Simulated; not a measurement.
Consider FeCo in the CsCl type structure (space group Pm-3m, No. 221; a = 2.8451 Å; ferromagnetic). Axes: x, y, z lie along the cube axes.

Calculations: PBE, spin-orbit coupling left out.

For the base:

```
Item                         Value
-------------------  -------------
Largest site moment        2.81 μB
Magnetic state       ferromagnetic
```

Perturbation: a free-standing slab of 1 layer (2 atoms, 2 a layer) is cut normal to [110], with 15 Å of vacuum and the in-plane cell held at bulk; forces were under the threshold from the start, so the atoms kept their bulk positions.

Q: Estimate the effect on the largest site moment and magnetic state.

A: The largest site moment grows by 0.22 μB (2.81 μB → 3.03 μB); the magnetic state stays ferromagnetic.

The magnetic state is the one reached from the starting moments; the real material's order can differ, and small cells can't hold many antiferromagnetic ones. Whether these cells are dynamically stable was not tested.
